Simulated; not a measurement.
A geometry from early in the relaxation of the (331) surface of diamond, one H, on a one-bond C at depth 0.8 Å (bottom of the slab: built like the top, H on every dangling bond, free).

```yaml
crystal:
  lattice:
    - [5.05093, 0.00000, 0.00000]
    - [1.26273, 5.50413, 0.00000]
    - [0.00000, 0.00000, 26.00000]
  atoms:
    - { symbol: C, position: [0.13229, 0.47085, 0.35487] }
    - { symbol: C, position: [0.63229, 0.47086, 0.35487] }
    - { symbol: C, position: [0.84416, 0.62336, 0.36224] }
    - { symbol: C, position: [0.34416, 0.62338, 0.36223] }
    - { symbol: C, position: [0.97249, 0.11006, 0.38733] }
    - { symbol: C, position: [0.47249, 0.11006, 0.38732] }
    - { symbol: C, position: [0.68400, 0.26398, 0.39430] }
    - { symbol: C, position: [0.18401, 0.26398, 0.39430] }
    - { symbol: C, position: [0.81585, 0.73659, 0.41677] }
    - { symbol: C, position: [0.31585, 0.73659, 0.41676] }
    - { symbol: C, position: [0.52647, 0.89411, 0.42501] }
    - { symbol: C, position: [0.02647, 0.89411, 0.42501] }
    - { symbol: C, position: [0.65754, 0.36978, 0.44918] }
    - { symbol: C, position: [0.15757, 0.36979, 0.44918] }
    - { symbol: C, position: [0.36811, 0.52762, 0.45663] }
    - { symbol: C, position: [0.86811, 0.52753, 0.45663] }
    - { symbol: C, position: [0.50000, 0.00000, 0.48030] }
    - { symbol: C, position: [0.00000, 0.00000, 0.48030] }
    - { symbol: C, position: [0.21053, 0.15789, 0.48818] }
    - { symbol: C, position: [0.71053, 0.15789, 0.48818] }
    - { symbol: C, position: [0.34211, 0.63158, 0.51182] }
    - { symbol: C, position: [0.84210, 0.63158, 0.51182] }
    - { symbol: C, position: [0.05263, 0.78947, 0.51970] }
    - { symbol: C, position: [0.55263, 0.78947, 0.51970] }
    - { symbol: C, position: [0.18421, 0.26316, 0.54333] }
    - { symbol: C, position: [0.68421, 0.26316, 0.54333] }
    - { symbol: C, position: [0.89474, 0.42105, 0.55121] }
    - { symbol: C, position: [0.39474, 0.42105, 0.55121] }
    - { symbol: C, position: [0.02626, 0.89612, 0.57500] }
    - { symbol: C, position: [0.52573, 0.89586, 0.57505] }
    - { symbol: C, position: [0.73643, 0.05400, 0.58321] }
    - { symbol: C, position: [0.23649, 0.05428, 0.58327] }
    - { symbol: C, position: [0.86796, 0.52835, 0.60590] }
    - { symbol: C, position: [0.36859, 0.52546, 0.60610] }
    - { symbol: C, position: [0.57939, 0.68046, 0.61364] }
    - { symbol: C, position: [0.08034, 0.68065, 0.61358] }
    - { symbol: C, position: [0.70757, 0.16599, 0.63868] }
    - { symbol: C, position: [0.20945, 0.16575, 0.63884] }
    - { symbol: C, position: [0.41991, 0.32015, 0.64576] }
    - { symbol: C, position: [0.92102, 0.31599, 0.64283] }
    - { symbol: C, position: [0.54963, 0.80367, 0.66639] }
    - { symbol: C, position: [0.04847, 0.80396, 0.66628] }
    - { symbol: C, position: [0.26516, 0.93887, 0.67335] }
    - { symbol: C, position: [0.76512, 0.94001, 0.67325] }
    - { symbol: H, position: [0.15222, 0.39111, 0.31548] }
    - { symbol: H, position: [0.65223, 0.39112, 0.31548] }
    - { symbol: H, position: [0.80827, 0.76693, 0.33238] }
    - { symbol: H, position: [0.30827, 0.76692, 0.33237] }
    - { symbol: H, position: [0.98882, 0.04472, 0.34700] }
    - { symbol: H, position: [0.48882, 0.04474, 0.34699] }
    - { symbol: H, position: [0.40046, 0.39866, 0.68500] }
```

Model: 51-atom slab, 9.7 Å thick at the start with caps and adatoms (thin: gaps and levels are the slab's own), 5x4x1 mesh, Fermi-Dirac 0.025 eV, dipole correction, one frame; no symmetry held; spin-polarised, no spin-orbit, no U.

Task: Which of the free atoms feel forces of about three tenths of the largest or more in PBE, and what are they? Held atoms (counted from 1): 17, 18, 19, 20, 21, 22, 23, 24, 25, 26, 27, 28.

Result: 

| atom | Fx (eV/Å) | Fy | Fz |
|---|---|---|---|
| C38 | -0.50 | 0.90 | 1.83 |
| C37 | 0.50 | 0.87 | 1.82 |
| C41 | -0.10 | 1.98 | -0.29 |
| C42 | 0.10 | 1.97 | -0.28 |
| C44 | 0.02 | -1.49 | -1.26 |
| C43 | -0.02 | -1.42 | -1.26 |
| C36 | -0.07 | -0.83 | 0.93 |
| C35 | 0.07 | -0.84 | 0.89 |
| C40 | 0.01 | -0.47 | -0.84 |
| C32 | 0.07 | -0.50 | -0.69 |
| C31 | -0.07 | -0.46 | -0.65 |
| C33 | 0.00 | -0.41 | 0.47 |
